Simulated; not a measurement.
The parent structure is AgI in the rock salt structure (space group Fm-3m, No. 225; a = 6.0312 Å; a model cell, its experimental status unchecked).

The change: hydrostatic tension (pressure −1 GPa).

Levels (PAW): PBE-D3(BJ) (420 eV, no spin-orbit coupling); PBE+SOC (420 eV, spin-orbit coupling included).

The geometry is relaxed with PBE-D3(BJ).

| Property | Value |
|---|---|
| PBE-D3(BJ) band gap | 0.62 eV |
| PBE-D3(BJ) smallest direct gap | 2.42 eV |
| PBE-D3(BJ) gap character | indirect, L → X |

With PBE+SOC at the same geometry, the band gap falls by 0.24 eV, from 0.62 eV to 0.38 eV; the smallest direct gap shrinks by 0.36 eV to 2.06 eV; the gap character remains indirect, L → X.

Single points use the geometry relaxed with PBE-D3(BJ). Differences between runs with and without spin-orbit coupling are approximate. Spin-orbit coupling, missing from the scalar runs, can matter with I. Load acts through the strain it causes; cell and atoms are relaxed under it. Whether these cells are dynamically stable was not tested. The base started in Pnma and relaxed to Fm-3m at this level. This is not the structure that AgI has at room temperature and ambient pressure.
